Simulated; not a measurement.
Start of a relaxation of Hf-slab on MoSSe (a run towards one local minimum of the spacing) (MoSSe trigonal-prismatic (1H); facing atoms over hollows or bridges; layers strained to one cell):

```
CELL_PARAMETERS angstrom
      3.21714     0.00000     0.00000
     -1.60857     2.78612     0.00000
      0.00000     0.00000    31.65000
ATOMIC_POSITIONS crystal
  S  0.66667 0.33333 0.28436
  Mo 0.33333 0.66667 0.33270
  Se 0.66667 0.33333 0.38705
  Hf 0.33333 0.66667 0.47867
  Hf 0.66667 0.33333 0.55766
  Hf 0.33333 0.66667 0.63665
  Hf 0.66667 0.33333 0.71564
```

Computed with PBE+D3(BJ) (plane waves to 420 eV, PAW). Spin–orbit coupling is left out; the runs are not spin-polarised. Its k-point mesh 15×15×1, Fermi–Dirac width 0.05 eV. A dipole correction is on.

Held fixed: the whole cell; x and y of atoms 6, 7 are held; free forces relaxed under 0.012 eV/Å.

Question: What does it relax into, and how much energy is released?

Answer: The energy falls by 0.645 eV, and the end has space group P3m1, which the start had and the run cannot lower; the largest move of an atom within the cell is 0.544 Å (Se3).

```
CELL_PARAMETERS angstrom
      3.21714     0.00000     0.00000
     -1.60857     2.78612     0.00000
      0.00000     0.00000    31.65000
ATOMIC_POSITIONS crystal
  S  0.66667 0.33333 0.29899
  Mo 0.33333 0.66667 0.34716
  Se 0.66667 0.33333 0.40422
  Hf 0.33333 0.66667 0.46897
  Hf 0.66667 0.33333 0.54514
  Hf 0.33333 0.66667 0.62714
  Hf 0.66667 0.33333 0.70111
```
